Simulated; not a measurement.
Model: Mo(110), 3x3 cell, 3 layers, lowest layer fixed; cell 9.4 x 8.1 Å at 55°; about 4 Å thick over the host's atoms, 9 atoms held. Method: PBE-D3(BJ) (plane waves to 420 eV, PAW). k mesh 4 x 4 x 1. The slab states were run without spin polarisation. No Hubbard U. Results hold for this slab, coverage and mesh. All energies are electronic energies at 0 K, without vibrations. Each state was relaxed from one prepared geometry.

One CF2 a cell is brought to Mo(110). Relaxed result near the molecule:

| atom | x (Å) | y (Å) | z (Å) |
|---|---|---|---|
| Mo(0) | 4.625 | 6.604 | 5.359 |
| Mo(3) | 6.275 | 8.757 | 5.375 |
| Mo(9) | 7.906 | 6.627 | 5.323 |
| Mo(15) | 6.258 | 4.509 | 5.395 |
| Mo(18) | 1.562 | 6.612 | 5.314 |
| Mo(21) | 3.123 | 8.949 | 5.343 |
| C(a0) | 6.274 | 6.607 | 6.618 |
| F(a1) | 6.272 | 6.641 | 7.979 |
| F(a2) | 3.053 | 7.411 | 6.837 |

### Question
What is the energy change on arrival against the free CF2 and the slab before, and how much of it is dispersion?

### Answer
-4.94 eV (negative: bound); the D3 term gives -0.38 eV of it. Bonds to the surface: Mo(0)-C(a0) 2.07 Å, Mo(0)-F(a2) 2.30 Å, Mo(3)-C(a0) 2.48 Å, Mo(9)-C(a0) 2.08 Å, Mo(15)-C(a0) 2.43 Å, Mo(18)-F(a2) 2.28 Å, Mo(21)-F(a2) 2.15 Å. A bond of the molecule or of the site has already stretched, broken or formed on arrival.
